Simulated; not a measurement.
## PbF2: biaxial strain −0.50 %, plane normal [001], relaxed out of plane

Start from PbF₂ in the fluorite structure (space group Fm-3m, No. 225; a = 5.8987 Å). Axes: x, y, z lie along the cube axes.

Perturbation: biaxial strain −0.50 %, plane normal [001], relaxed out of plane (Cartesian); in-plane vectors clamped, the third vector and the atoms free.

Calculations: PBEsol, without spin-orbit coupling. k-mesh 10×10×10 (Γ-centred); smearing 0.05 eV (Fermi–Dirac).

```tsv
quantity	base	changed	shift
space group	Fm-3m (No. 225)	I4/mmm (No. 139)	–
shortest interatomic distance	255.4 pm	255.0 pm	-0.4 pm
energy relative to the base (free energy F)	0 meV/atom	+0.3 meV/atom	+0.3 meV/atom
band gap	4.31 eV	4.28 eV	-0.022 eV
gap character	–	indirect, R → X	–
smallest direct gap	4.46 eV	4.44 eV	-0.02 eV
valley order (the lowest conduction-band minima on the path, energy above the VBM, named in the base's zone)	X along ⟨100⟩ 4.31 eV; L along ⟨111⟩ 4.93 eV; a point along ⟨110⟩, about 0.6 Å⁻¹ from Γ 5.30 eV	X along [100] 4.28 eV; X along [001] 4.31 eV; L along [1-1-1] 4.92 eV; a point along [1-10], about 0.6 Å⁻¹ from Γ 5.26 eV	–
out-of-plane strain	–	+0.51 %	–
mean in-plane stress (compression positive)	–	+0.5 GPa	–
```

Cost of the whole job for the changed cell (relaxation, final SCF and bands): very roughly 28 core-seconds.

Spin-orbit coupling, missing from the scalar runs, can matter with Pb. Whether these cells are dynamically stable was not tested. k-point labels follow each cell's own Brillouin zone.
